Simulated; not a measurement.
Surface energy of the (10-12) surface of hcp Tl in its 1x1 cell, outermost plane spacing 1.39 Å in the ideal cut (one of several cuts of this face), worked from total energies, which count from the potentials' own zero.

These are r2SCAN, at the PBE geometry (plane waves to 500 eV, PAW) values and carry that method's errors.

Model: 12-atom slab, 11.9 Å thick at the start, 11x5x1 mesh, Fermi-Dirac 0.1 eV, dipole correction, single point; on the structure that PBE left under its start's symmetry; no spin, no spin-orbit, no U.

```tsv
quantity	value
slab, Tl12	-137501.4684 eV
bulk cell, Tl2, on the slab's in-plane mesh	-22917.1630 eV
area of one face	30.060 Å²
```

### Question
What surface energy follows, as the mean over the slab's two faces?

### Answer
the slab holds N = 6 bulk cells, so E(slab) − N·E(bulk) = 1.510 eV. Divided by 2A = 60.12 Å² this is 25.1 meV/Å², and with 1 eV/Å² = 16.02 J/m², γ = 0.40 J/m².
